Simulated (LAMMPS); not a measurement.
LAMMPS 22 Jul 2025, classical MD, Tersoff (SiO.tersoff): SiO2, 41472 atoms.

```yaml
task: MD, nve
potential: Tersoff, SiO.tersoff
copies_of_the_repeat_unit: 12×12×12
shape (slab and sphere leave vacuum in the box): bulk
temperature: 1500 K
steps: 600
timestep: 1 fs
neighbor_skin: 2 Å
neigh_modify: every 1 delay 0 check no
thermo: 100
newton: on (default)
atom_modify sort (bins of 2 Å where set): 1000 (default)
comm_style: brick (default)
box: 87.6 × 87.6 × 87.6 Å
start: generated ideal β-cristobalite lattice, warmed in an untimed run
compared_values: energy and forces of the first step, drift over the run
```

Machine: one whole node, Arm Neoverse V2, 96 cores on 1 socket, no SMT, 1 L3 cache group.

Run on 32 ranks, it takes 1.9 s from launch to exit:

```bash
# ahead of the timed run: OMP_NUM_THREADS=1 mpirun -np 48 lmp -in in.warm -log none -nocite
OMP_NUM_THREADS=1 mpirun -np 32 lmp -in in.lmp -log log.lammps -nocite
```

From its output:

```
  using 1 OpenMP thread(s) per MPI task
  2 by 4 by 4 MPI processor grid
  41472 atoms
  master list distance cutoff = 4.8
  ghost atom cutoff = 4.8
Per MPI rank memory allocation (min/avg/max) = 2.649 | 2.65 | 2.651 Mbytes
97.6% CPU use with 32 MPI tasks x 1 OpenMP threads
...
Loop time of 1.74698 on 32 procs for 600 steps with 41472 atoms

Performance: 29.674 ns/day, 0.809 hours/ns, 343.450 timesteps/s, 14.244 Matom-step/s
97.6% CPU use with 32 MPI tasks x 1 OpenMP threads

MPI task timing breakdown:
Section |  min time  |  avg time  |  max time  |%varavg| %total
---------------------------------------------------------------
Pair    | 0.6951     | 0.69949    | 0.7037     |   0.3 | 40.04
Neigh   | 0.92538    | 0.9325     | 0.94001    |   0.5 | 53.38
Comm    | 0.095916   | 0.10509    | 0.11514    |   1.7 |  6.02
Output  | 0.00016523 | 0.00017459 | 0.00029182 |   0.0 |  0.01
Modify  | 0.0050781  | 0.005135   | 0.0052059  |   0.0 |  0.29
Other   |            | 0.004596   |            |       |  0.26

Nlocal:           1296 ave        1316 max        1283 min
Histogram: 3 4 4 8 2 3 7 0 0 1
Nghost:        1975.84 ave        2003 max        1949 min
Histogram: 1 0 4 5 5 10 5 1 0 1
Neighs:              0 ave           0 max           0 min
Histogram: 32 0 0 0 0 0 0 0 0 0
FullNghs:      31789.7 ave       32738 max       31040 min
Histogram: 1 2 6 5 9 3 1 3 1 1

Total # of neighbors = 1017270
Ave neighs/atom = 24.52908
Neighbor list builds = 600
Dangerous builds not checked
```

Wall times, medians of two to five repeats, each run alone on the node (launch to exit). Processes are pinned to neighbouring cores unless said otherwise. The times hold for this build (PyPI wheel: MPICH, OPENMP and OPT packages). Scratch files lie in a memory file system. A preparatory run goes ahead and isn't timed.

Problem. What holds this run back, and which change relieves it on the same cores with the result kept within 1.0 meV/atom in energy, 10 meV/Å in forces on 48 atoms, 0.20 meV an atom in drift of the total energy?

Solution. The largest part is neighbour lists (Neigh), 49 % of the time from launch to exit. The lists are rebuilt 600 times in 600 steps. One change that relieves it (others may too): going from neigh_modify = every 1 delay 0 check no to neigh_modify = every 10 delay 0 check yes, one of the fastest of the measured ones that keep the result: 1.9 s to 0.93 s (2.0× as fast). List entries an atom go from 25 to 25, Neigh from 0.93 to 0.03 s and Pair from 0.7 to 0.69 s. Neighbour list builds go from 600 to 19. These two results differ by: energy equal as printed, forces on 48 atoms equal as printed, drift of the total energy equal as printed. Others tried: neigh_modify = every 1 delay 0 check yes (0.94 s); neigh_modify = every 1 delay 10 check yes (0.94 s).
